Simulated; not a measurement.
Migration of interstitial O in corundum in several charge states. These are PBE, PAW (plane waves to 420 eV) values and carry that method's errors.

Barriers are those of the lowest checked hop between equivalent sites, from the lowest site run (climbing-image NEB, static, fixed cells, no finite-size terms; on the finer meshes named, energies are single points at the band's geometries). One hop need not carry long-range diffusion, and untried routes could be lower. Saddle orders were checked for a part of the study's bands only and are not shown. Charge states are imposed.

```csv
State,Route,Hop (Å),Cell
charge -2,O moves farthest,1.09,"120 sites, 2×2×2 shifted along c"
charge 0,O moves farthest,1.68,"120 sites, 2×2×2 shifted along c"
```

Task: How does the barrier change with the charge state?

Result: charge -2: 0.51 eV; charge 0: 1.06 eV. At the saddle the moving atom has neighbours (-2) Al at 1.79, Al at 1.82, Al at 1.92; O at 2.11, O at 2.20, O at 2.30 Å; (0) Al at 1.79; O at 1.70, O at 1.87 Å.
